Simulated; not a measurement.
The starting structures come from a database of crystals and need not be the phases stable at ambient conditions.

By PBEsol, the system below comes out a metal.

```
AlTi3C
1.0
    4.16994     0.00000     0.00000
    0.00000     4.16994     0.00000
    0.00000     0.00000     4.16994
Ti Al C
3 1 1
Direct
  0.50000   0.50000   0.00000
  0.00000   0.50000   0.50000
  0.50000   0.00000   0.50000
  0.00000   0.00000   0.00000
  0.50000   0.50000   0.50000
```

Space group of this cell: Pm-3m, anti-perovskite. The cell is taken as given; by PBEsol its mean pressure is -3.3 GPa.

The current runs along the normal of the first two printed vectors, the (001) plane. All runs by the program, plane waves and PAW, without spin-orbit coupling; the base is PBEsol.

```
run                                                      mean pressure (GPa)  G/A, both spins (10¹⁵ S/m²)
-------------------------------------------------------  -------------------  ---------------------------
base                                                                    -3.3                         0.49
all lengths scaled by 0.98                                               7.0                         0.50
all lengths scaled by 1.02                                             -11.2                         0.47
lengths across the current scaled by 0.98, ions clamped                  3.3                            …
lengths across the current scaled by 1.02, ions clamped                 -8.7                         0.45
lengths along the current scaled by 0.97, ions clamped                   1.7                         0.47
lengths along the current scaled by 1.03, ions clamped                  -7.3                            …
```

### Question
What belongs in the gaps?

### Answer

- lengths across the current scaled by 0.98, ions clamped, G/A, both spins (10¹⁵ S/m²): 0.53
- lengths along the current scaled by 1.03, ions clamped, G/A, both spins (10¹⁵ S/m²): 0.52
